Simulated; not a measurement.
Consider this model of amorphous Ta16O37N2. The frame is taken from the quench, at a set temperature of 300 K (mean kinetic temperature of the stretch 302 K), run with the CHGNet potential and a short-range wall. O and N atoms were pushed apart under 1.9 Å during the dynamics, to hinder bonds among them. The volume is set by the preparation, not predicted. It is a model cell: composition and starting density were chosen by hand, and all elements were melted together. The stretch lasted under a few ps.

```
Ta16N2O37
1.0
    9.19223     0.00000     0.00000
    0.00000     9.19223     0.00000
    0.00000     0.00000     9.19223
Ta O N
16 37 2
Direct
  0.12597   0.60103   0.31205
  0.04803   0.81698   0.83438
  0.47377   0.46473   0.92725
  0.84595   0.53042   0.04689
  0.47490   0.39701   0.26522
  0.79259   0.51151   0.43581
  0.59623   0.09516   0.82721
  0.93121   0.29277   0.71807
  0.13921   0.25245   0.41870
  0.16252   0.98944   0.19887
  0.22776   0.51790   0.68049
  0.48029   0.00827   0.44561
  0.58208   0.73166   0.70509
  0.55150   0.79337   0.09650
  0.14302   0.27614   0.99598
  0.87329   0.87267   0.47329
  0.00226   0.18711   0.56055
  0.93205   0.34767   0.98011
  0.92056   0.67791   0.89811
  0.50426   0.21809   0.36305
  0.73003   0.72061   0.13636
  0.96811   0.89393   0.65502
  0.47540   0.07585   0.63453
  0.53777   0.32714   0.08029
  0.00726   0.41321   0.39588
  0.49903   0.73877   0.89558
  0.44107   0.54178   0.72281
  0.78257   0.36427   0.58168
  0.68765   0.96481   0.43229
  0.67975   0.90481   0.74473
  0.78488   0.45214   0.22427
  0.77493   0.17792   0.80163
  0.07751   0.20781   0.21236
  0.21754   0.72104   0.78215
  0.45798   0.87802   0.25833
  0.05370   0.56068   0.13109
  0.76127   0.66322   0.58895
  0.24524   0.32943   0.57668
  0.68885   0.50124   0.92046
  0.57928   0.99305   0.01144
  0.20474   0.62145   0.50698
  0.45224   0.58114   0.12821
  0.02360   0.47584   0.72213
  0.20502   0.79474   0.25410
  0.98823   0.96684   0.33912
  0.50522   0.27855   0.82744
  0.26471   0.41029   0.29111
  0.58788   0.52353   0.38965
  0.26313   0.07026   0.38975
  0.08160   0.17790   0.82891
  0.45222   0.81643   0.57905
  0.27542   0.12476   0.07193
  0.06938   0.92730   0.00743
  0.93361   0.68424   0.37754
  0.26003   0.43182   0.91319
```

Method: PBE, scalar-relativistic without spin-orbit coupling (plane waves to 420 eV, PAW). Sampling: the zone centre alone; Fermi-Dirac width 0.02 eV; no spin polarisation.

Problem. What static pressure (without the ions' kinetic part) does the frame have on this sampling and cutoff?

Solution. -0.39 GPa

Problem. List the forces that the calculation returns.

Solution. 
```csv
atom,Fx,Fy,Fz
Ta1,-0.94,1.41,-0.12
Ta2,-0.21,-0.25,0.49
Ta3,-0.48,-0.26,0.77
Ta4,0.99,-0.17,0.66
Ta5,1.25,-0.19,-0.28
Ta6,1.16,-0.01,-0.55
Ta7,-1.40,-0.24,-0.47
Ta8,-1.24,-0.30,1.27
Ta9,-0.48,0.09,-0.55
Ta10,-0.36,0.49,-0.25
Ta11,1.20,-0.24,0.81
Ta12,0.18,0.81,-0.47
Ta13,0.07,-0.22,-2.28
Ta14,-0.35,-0.06,0.38
Ta15,-0.29,0.35,0.53
Ta16,0.04,-1.66,-1.03
O17,0.00,-1.20,-0.77
O18,0.51,0.30,-0.68
O19,0.36,0.89,-0.25
O20,0.07,-0.91,0.16
O21,0.25,0.32,-0.41
O22,0.42,-0.03,0.44
O23,0.83,0.37,1.01
O24,-0.87,-0.10,1.86
O25,-0.62,1.40,0.28
O26,-0.18,-0.48,1.21
O27,0.38,0.12,-1.22
O28,0.12,0.43,-0.29
O29,0.04,-0.32,0.21
O30,-0.18,0.03,0.23
O31,-0.04,-0.21,0.39
O32,0.62,-0.31,0.21
O33,-0.47,-0.80,-0.21
O34,-1.45,0.15,0.37
O35,0.45,0.66,0.64
O36,-0.70,-0.49,-1.72
O37,-1.56,1.06,0.41
O38,0.92,1.22,0.69
O39,-0.05,0.55,-1.15
O40,0.12,-0.07,-0.95
O41,0.86,-0.19,1.25
O42,0.27,0.78,-0.77
O43,0.44,0.32,-0.39
O44,-0.79,-0.70,-0.20
O45,0.41,0.47,-0.44
O46,-0.01,-0.42,0.11
O47,0.49,0.18,0.23
O48,-0.69,-0.26,0.49
O49,0.09,-0.60,-0.39
O50,0.72,-0.13,0.13
O51,0.72,-0.29,-0.70
O52,-0.12,-0.84,-0.31
O53,0.45,0.00,0.55
N54,-0.39,0.38,0.83
N55,-0.56,-0.81,0.25
```
(forces in eV/Å)
